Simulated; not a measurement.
Base system: InP in the wurtzite structure (space group P6_3mc, No. 186; a = 4.207 Å, c = 6.903 Å; a model cell, its experimental status unchecked). Axes: x lies along a and z along c of the hexagonal cell.

Computed with DFT with PBE, PAW potentials and a 420 eV plane-wave cutoff, no SOC, earlier PAW set.

Modification: a free-standing slab of 2 layers (8 atoms, 4 a layer) is cut normal to the y axis, with 15 Å of vacuum and the in-plane cell held at bulk.

Task: What happens to the excess energy per area of both faces and gap character?

Result: The excess energy per area of both faces (slab less bulk energy over the cell's area: twice a surface energy) comes out as 0.99 J/m²; the gap character amounts to direct at Γ.

The excess energy carries the mismatch between the slab's and the bulk's meshes. No phonon test of stability was made. This is not the structure that InP has at room temperature and ambient pressure. Labels are those of the standard path for the cell's own space group.
